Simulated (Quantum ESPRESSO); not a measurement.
Quantum ESPRESSO 7.5, DFT, PBE, plane waves, PseudoDojo 0.5 standard norm-conserving PBE (local tails restored to the Coulomb form): Al(100) slab of 13 layers, 1x1 (Al13), unrelaxed, 13 atoms. Basis and mesh were picked for this test and aren't claimed converged.

| Property | Result |
|---|---|
| cell | 2.86, 2.86, 40.30 Å; 90, 90, 90° |
| task | scf |
| k mesh | 9×9×1 |
| ecutwfc | 40 Ry |
| ecutrho | 160 Ry |
| occupations | smearing |
| smearing | mv |
| degauss | 0.02 Ry |
| conv_thr | 1.3e-08 Ry |
| tprnfor | true |
| tstress | false |
| k-point pools (-nk) | 8 |
| diagonalization | david (default) |
| k-points computed | 15 |
| bands | 24 |
| electrons | 39 |
| G-vectors of the density | 76287 |
| FFT grid | 24×24×320 |
| symmetry operations | 16 |

One run each.

All on 8 ranks. Base settings, kept where nothing else is said: mixing_mode = plain (default), mixing_beta = 0.7 (default), mixing_ndim = 8 (default). The settings tried:
- mixing_ndim = 4
- mixing_ndim = 16
- mixing_mode = TF, mixing_beta = 0.4
- the base settings
- mixing_beta = 1
- mixing_mode = local-TF, mixing_beta = 0.4
- mixing_mode = TF, mixing_beta = 1
- mixing_beta = 0.4
- mixing_beta = 0.2
- mixing_ndim = 2
- mixing_mode = TF, mixing_beta = 0.2
- mixing_mode = local-TF
- mixing_beta = 0.1
- mixing_mode = TF
- mixing_mode = local-TF, mixing_beta = 0.1
- mixing_mode = local-TF, mixing_beta = 0.2
- mixing_mode = TF, mixing_beta = 0.1

Q: Which settings need the fewest SCF iterations, which the most, and do any fail to converge?

A: Fewest SCF iterations: mixing_beta = 0.2 (20); mixing_beta = 0.4 (20). Most among those that reach the base run's result: mixing_mode = TF, mixing_beta = 0.1 (73). No count from: mixing_ndim = 2 (unfinished when stopped at the time that we allowed, after 55 SCF iterations). All the others converged.

```
setting                                    SCF iterations        end
-----------------------------------------  --------------  ---------
mixing_beta = 0.2                                      20  converged
mixing_beta = 0.4                                      20  converged
mixing_beta = 1                                        24  converged
mixing_mode = TF, mixing_beta = 1                      24  converged
mixing_beta = 0.1                                      25  converged
the base settings                                      26  converged
mixing_mode = TF                                       28  converged
mixing_mode = local-TF, mixing_beta = 0.4              29  converged
mixing_mode = local-TF                                 30  converged
mixing_mode = local-TF, mixing_beta = 0.2              32  converged
mixing_ndim = 4                                        32  converged
mixing_mode = TF, mixing_beta = 0.4                    33  converged
mixing_mode = local-TF, mixing_beta = 0.1              34  converged
mixing_ndim = 16                                       38  converged
mixing_mode = TF, mixing_beta = 0.2                    52  converged
mixing_mode = TF, mixing_beta = 0.1                    73  converged
```
